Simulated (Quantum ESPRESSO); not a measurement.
Zone-centre phonon calculation of MnPd (P4/mmm, 2 atoms in the cell) at several settings

```xyz
2
Lattice="2.8770 0.0000 0.0000 0.0000 2.8770 0.0000 0.0000 0.0000 3.5850" Properties=species:S:1:pos:R:3 pbc="T T T"
Mn     0.0000     0.0000     0.0000
Pd     1.4385     1.4385     1.7925
```
Moments meant for the start (each program seeds them in its own way; μB, in the order of the atoms Mn Pd): 4.0 0.0.

Base: LDA (PZ), GBRV 1.5 ultrasoft (LDA) pseudopotentials in Quantum ESPRESSO. Its settings: ecutwfc = 50 Ry; ecutrho = 400 Ry; occupations = smearing; smearing = cold; degauss = 0.0036749 Ry; nspin = 2; potentials = {Mn: mn_lda_v1.5.uspp.F.UPF, Pd: pd_lda_v1.4.uspp.F.UPF}; K_POINTS = automatic 8 8 6 0 0 0; conv_thr = 1e-10 Ry; mixing_beta = 0.5. Starting volume 14.84 Å³ per atom.

Each line gives the change from the base single point and the result:

- ph.x.tr2_ph: default → 1e-10; ph.x.fildyn: default → dyn.G; dynmat.x.fildyn: default → dyn.G; dynmat.x.asr: default → simple: zone-centre frequencies (cm⁻¹; negative means imaginary) 0, 0, 0, 181, 204, 204.
- ph.x.tr2_ph: default → 1e-12; ph.x.fildyn: default → dyn.G; dynmat.x.fildyn: default → dyn.G; dynmat.x.asr: default → simple: zone-centre frequencies (cm⁻¹; negative means imaginary) 0, 0, 0, 152, 152, 198.
- ph.x.tr2_ph: default → 1e-16; ph.x.fildyn: default → dyn.G; dynmat.x.fildyn: default → dyn.G; dynmat.x.asr: default → simple: zone-centre frequencies (cm⁻¹; negative means imaginary) 0, 0, 0, 163, 163, 197.
- ph.x.tr2_ph: default → 1e-14; ph.x.fildyn: default → dyn.G; ph.x.alpha_mix(1): default → 0.3; dynmat.x.fildyn: default → dyn.G; dynmat.x.asr: default → simple: zone-centre frequencies (cm⁻¹; negative means imaginary) 0, 0, 0, 162, 162, 197.
- ph.x.tr2_ph: default → 1e-14; ph.x.fildyn: default → dyn.G; ph.x.nmix_ph: default → 8; dynmat.x.fildyn: default → dyn.G; dynmat.x.asr: default → simple: zone-centre frequencies (cm⁻¹; negative means imaginary) 0, 0, 0, 164, 164, 197.
- ph.x.tr2_ph: default → 1e-14; ph.x.fildyn: default → dyn.G; dynmat.x.fildyn: default → dyn.G; dynmat.x.asr: default → no: the run converged.
- ph.x.tr2_ph: default → 1e-14; ph.x.fildyn: default → dyn.G; dynmat.x.fildyn: default → dyn.G; dynmat.x.asr: default → crystal: zone-centre frequencies (cm⁻¹; negative means imaginary) 0, 0, 0, 163, 163, 197.

The starting cell comes from a database of published, mostly measured structures (it also holds non-ambient and calculated ones), without a prior relaxation at this level. With one Mn atom in the cell, all Mn moments must point the same way (ferromagnetic order). Real MnPd is an antiferromagnet, whose order needs a larger cell, so these frequencies don't belong to its magnetic ground state. In the base run, with a pressure of about -11 GPa the cell is away from its equilibrium volume at this level.

The frequencies belong to this unrelaxed cell.

These are the values that this program gave, and no reference: phonons of magnets with augmentation charges are unreliable in this version.
